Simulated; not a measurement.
A (10,4) carbon nanotube, stretched and compressed along its axis from its relaxed period of 8.892 Å, atoms relaxed at each length.

All values below come from PBE (plane waves to 420 eV, PAW). Mesh 1×1×12. No spin polarisation. Periodic along z alone, with about 11 Å of vacuum beside it. An idealised model, rolled from the flat sheet. Only distortions within the start's symmetry and period were free. Buckling under compression is shut out by symmetry and the short period. Energies are free energies at a Fermi–Dirac width of 0.05 eV, from the unstrained cell. The small gap that curvature opens in the unstrained tube isn't resolved and shows as 0.00.

| strain (%) | energy (meV a period) | axial force (nN) | PBE gap (eV) |
|---|---|---|---|
| -3.0 | … | … | … |
| -1.5 | +658 | -16.00 | 0.15 |
| 0.0 | 0 | 0.00 | 0.00 |
| +1.5 | +627 | +14.89 | open, not resolved |
| +3.0 | +2447 | +28.64 | 0.24 |
| +6.0 | … | … | … |

**Question.** Fill in the missing entries.

**Answer.** 
- +6.0, energy (meV a period): +9288
- +6.0, axial force (nN): +52.81
- +6.0, PBE gap (eV): 0.50
- -3.0, energy (meV a period): +2700
- -3.0, axial force (nN): -33.28
- -3.0, PBE gap (eV): 0.28
